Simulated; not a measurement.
# CoGe (model structure, started from the WC type, P-6m2, No. 187, 2 atoms in the cell): lattice parameter c by level of theory

No measured value is used here.

| level (code) | value (Å) |
|---|---|
| PBE | 3.541 |
| PBEsol | 3.502 |
| PBE-D3(BJ) | 3.524 |
| r²SCAN | 2.625 |

The r²SCAN relaxation ended in a differently shaped cell, flat and wide (a = 3.452 Å, c = 2.625 Å), while the other three ended in tall, narrow ones (a = 2.901 Å, c = 3.541 Å with PBE). Its c therefore belongs to another structure of the same symmetry, and its distance from the other rows is no measure of how the functionals differ on one structure.

PBE, PBEsol, PBE-D3(BJ), r²SCAN: the starting moments vanished in the run, and other orders were not tried. PBE-D3(BJ): a distance lies near a switch of the dispersion term, which can move the cell. The program's density-functional and Hartree–Fock values are scalar-relativistic unless marked +SOC, with PAW data made under PBE.

A model structure was made by putting elements into a prototype or built by hand; it is no filed structure, need not be a known phase, and can be a saddle point held by its symmetry.

The program is a first-principles code.
